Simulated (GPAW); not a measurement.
**Several settings converged on a (110) slab of AlSb (cut from a parent of space group no. 216; 8 atoms in the cell)**

```xyz
8
Lattice="6.1216 0.0000 0.0000 0.0000 4.3286 0.0000 0.0000 0.0000 20.4929" Properties=species:S:1:pos:R:3 pbc="T T T"
Al     0.0000     1.0822     9.1643
Al     3.0608     3.2465     7.0000
Al     0.0000     1.0822    13.4929
Al     3.0608     3.2465    11.3286
Sb     1.5304     1.0822     7.0000
Sb     4.5912     3.2465     9.1643
Sb     1.5304     1.0822    11.3286
Sb     4.5912     3.2465    13.4929
```

Base method: PBE, GPAW PAW datasets PBE (gpaw-data 1.0.1) (plane waves; GPAW 25.7.0).

Base settings: mode = pw; ecut = 550 eV; xc = PBE; kpts = 2 3 1; mesh shift (steps) = 0 0 0; occupations.name = fermi-dirac; occupations.width = 0.01 eV; nbands = -14; convergence.density = 1e-05 e/electron; symmetry.symmorphic = false.

The count of work is k-points × plane waves × bands × iterations; it is no time. 

**The vacuum**

Moved along: nbands, convergence.bands.

The mesh stays at the base's, so the ladder's end is converged at best in this setting alone.

Only quantities that move along the ladder and can be compared are tabulated; the gap is left out on so coarse a mesh.

| vacuum between outermost atoms (Å) | free energy less the last step's (meV/atom) | largest difference of a force vector from the last step's (eV/Å) | count of work / last |
|---|---|---|---|
| 3.0 | -126.03 | 1.711 | 0.28 |
| 5.0 | 4.62 | 0.109 | 0.33 |
| 7.0 | 0.55 | 0.010 | 0.38 |
| 10.0 | 0.01 | 0.003 | 0.44 |
| 14.0 | 0.01 | 0.001 | 0.65 |
| 20.0 | 0.01 | 0.002 | 0.75 |
| 30.0 | 0.00 | 0.000 | 1.0 |

Smallest vacuum between outermost atoms (Å) that holds the forces within 0.02 eV/Å of the last step, with all finer ones: 7.0, at 0.38 of the last step's count of work; the step before is off by 0.11 eV/Å.

Smallest vacuum between outermost atoms (Å) that holds the free energy within 2 meV/atom of the last step, with all finer ones: 7.0, at 0.38 of the last step's count of work; the step before is off by 4.6 meV/atom.

**The k-point mesh**

Moved along: nbands, convergence.bands.

Only quantities that move along the ladder and can be compared are tabulated.

```csv
kpts,free energy less the last step's (meV/atom),largest difference of a force vector from the last step's (eV/Å),count of work / last
1 2 1,155.48,0.497,0.11
2 3 1,41.56,0.051,0.22
3 4 1,12.33,0.029,0.30
4 6 1,1.25,0.007,0.56
6 8 1,0.12,0.001,1.0
7 9 1,0.00,0.000,1.0
```

Coarsest kpts that holds the forces within 0.02 eV/Å of the last step, with all finer ones: 4 6 1; the step before is off by 0.029 eV/Å.

Coarsest kpts that holds the free energy within 0.5 meV/atom of the last step, with all finer ones: 6 8 1; the step before is off by 1.3 meV/atom.

**The plane-wave cutoff**

Moved along: nbands, convergence.bands.

The mesh stays at the base's, so the ladder's end is converged at best in this setting alone.

Only quantities that move along the ladder and can be compared are tabulated; the gap is left out on so coarse a mesh.

```csv
ecut,free energy less the last step's (meV/atom),count of work / last
275 eV,394.46,0.13
330 eV,213.38,0.19
385 eV,86.53,0.23
470 eV,13.63,0.27
550 eV,1.56,0.41
660 eV,0.33,0.45
1100 eV,0.00,1.0
```

Coarsest ecut that holds the free energy within 1 meV/atom of the last step, with all finer ones: 660 eV, at 0.45 of the last step's count of work; the step before is off by 1.6 meV/atom.

On the base run: the starting cell has typed, rounded lattice constants, without a prior relaxation at this level. The slab is cut from that crystal, and its faces are unrelaxed. Its lattice was rescaled by up to half a per cent. In the base run, forces exceed 1 eV/Å.

Left out of this page: 1 run of the series outside the window shown, repeating another row's setting, or not comparable.
